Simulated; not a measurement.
A self-consistent single point of a (101) slab of SiC (cut from a parent of space group no. 186; 12 atoms in the cell) with the unnamed code.

Computed with PBE, norm-conserving files (source: dft) (plane waves; the unnamed code).

```yaml
crystal:
  lattice:
    - [3.05538, 0.00000, 0.00000]
    - [1.52769, 5.67068, 0.00000]
    - [0.00000, 0.00000, 15.98550]
  atoms:
    - { symbol: Si, position: [0.54370, 0.35011, 0.33733] }
    - { symbol: Si, position: [0.27555, 0.88640, 0.31278] }
    - { symbol: Si, position: [0.15256, 0.13237, 0.48460] }
    - { symbol: Si, position: [0.88442, 0.66866, 0.46005] }
    - { symbol: Si, position: [0.76143, 0.91464, 0.63187] }
    - { symbol: Si, position: [0.49328, 0.45093, 0.60733] }
    - { symbol: C, position: [0.39671, 0.64408, 0.39267] }
    - { symbol: C, position: [0.12856, 0.18037, 0.36813] }
    - { symbol: C, position: [0.00557, 0.42635, 0.53995] }
    - { symbol: C, position: [0.73743, 0.96264, 0.51540] }
    - { symbol: C, position: [0.61444, 0.20862, 0.68722] }
    - { symbol: C, position: [0.34630, 0.74491, 0.66267] }
```

Reference input (self-consistent single point, DFT, PBE, plane waves, PAW files): basis.ecutwfc = 420 eV; kpoints.mp_grid.grid = 11 11 1; hamiltonian.xc = pbe; hamiltonian.pseudopotentials = {kind: paw} (the program's default PAW files); scf.occupations.method = gaussian; scf.occupations.width = 0.136 eV. This run's input differs from it in these lines:

Unnamed-code input:
```diff
@@ -18,4 +18,2 @@
     - { symbol: C, position: [0.346296, 0.744908, 0.662669] }
-basis:
-  ecutwfc: 420.0
 kpoints:
@@ -26,4 +24,4 @@
   pseudopotentials:
-    paw: { folder: ./paw }
-    kind: paw
+    kind: nc
+    source: dft
 scf:
```

Log, with long lists cut:

```
SCF iter   1: F=—  HF=-1679.940406 eV  |F-HF|=—  |Δ(HF+E_count)|=         —  Δρ=1.07e-1  dr2=9.70e1  ethr=3.10e-3  ⟨swp⟩=8.8  Hψ=8887  notcnv=0  defer=70
all-band conjugate gradients solve this SCF's bands
preconditioner: auto → LDOS
SCF iter   2: F=—  HF=-1708.053158 eV  |F-HF|=—  |Δ(HF+E_count)|=    2.81e1  Δρ=1.49e-1  dr2=5.11e2  ethr=3.10e-3  ⟨swp⟩=9.6  Hψ=6737  notcnv=0  defer=206  recentre
   [... lines left out ...]
SCF iter  10: F=—  HF=-1667.261865 eV  |F-HF|=—  |Δ(HF+E_count)|=   7.37e-5  Δρ=1.51e-4  dr2=5.03e-4  ethr=3.48e-6  ⟨swp⟩=2.8  Hψ=1975  notcnv=0  defer=190
SCF iter  11: F=—  HF=-1667.261851 eV  |F-HF|=—  |Δ(HF+E_count)|=   1.31e-5  Δρ=4.19e-5  dr2=3.76e-5  ethr=1.05e-6  ⟨swp⟩=1.1  Hψ=1175  notcnv=0  defer=190
SCF iter  12: F=—  HF=-1667.261897 eV  |F-HF|=—  |Δ(HF+E_count)|=   4.54e-5  Δρ=9.09e-6  dr2=6.24e-7  ethr=7.83e-8  ⟨swp⟩=2.1  Hψ=1757  notcnv=0  defer=190
SCF iter  13: F=-1667.261897 eV  HF=-1667.261897 eV  |F-HF|=6.55e-8  |Δ(HF+E_count)|=   9.52e-8  Δρ=3.10e-6  dr2=8.03e-8  ethr=2.08e-10  ⟨swp⟩=21.4  Hψ=12508  notcnv=0
SCF 1 converged in 13 iterations: F = -1667.261897 eV  dr2 = 8.03e-8
Free energy (F): -1667.261897 eV
Internal energy: -1667.189709 eV  (E = F + TS)
E sigma→0 (E₀):  -1667.225803 eV
Entropy (-TS):   -0.072188 eV (-6.016 meV/atom)
Fermi energy:    1.362103 eV
--- Forces (eV/Å), atoms counted from 1 ---
  atom   1  Si     0.00000000    -0.01992062     0.86450670
  atom   2  Si     0.00000000    -0.23665740    -0.89442109
  atom   3  Si     0.00000000     0.39027685     0.97022885
  atom   4  Si     0.00000000    -0.10178059     0.51100521
  atom   5  Si     0.00000000    -0.43042971     3.09138418
  atom   6  Si     0.00000000     0.56576593     1.84455740
  atom   7  C      0.00000000    -0.17155516    -0.18385689
  atom   8  C      0.00000000     0.31528894    -0.93443350
  atom   9  C      0.00000000    -0.35315791    -0.69481600
   [... lines left out ...]
  atom  12  C      0.00000000     0.31851852    -2.24080128
--- Stress (GPa, compression-positive) ---
        0.169752       0.000000       0.000000
        0.000000       2.902198       0.361287
        0.000000       0.361287       0.935501
  P = ⅓ Tr σ = 1.3358 GPa (13.358 kbar)
  The stress holds the Pulay correction. Without it, at fixed plane waves, as pw.x and ABINIT print it: P = 1.3339 GPa
```

The run converged in 13 iterations. Against the reference run the largest force goes from 3.139 to 3.121 eV/Å. The full log also holds: “WARN basis.ecutwfc = 1115.666836 eV, the default”.

The starting cell comes from a database of computed structures (which also holds hypothetical and non-ambient phases and stackings), without a prior relaxation at this level. The slab is cut from that crystal, and its faces are unrelaxed. Its lattice was rescaled in the plane by a random factor within 2.5 % of one. Spin polarisation is off, though cut faces can carry moments; the slab shows no gap. The two faces of this cut differ, and no dipole correction was used. Forces in this geometry exceed 1 eV/Å.

Cost on one core of a shared machine: roughly 3 min.
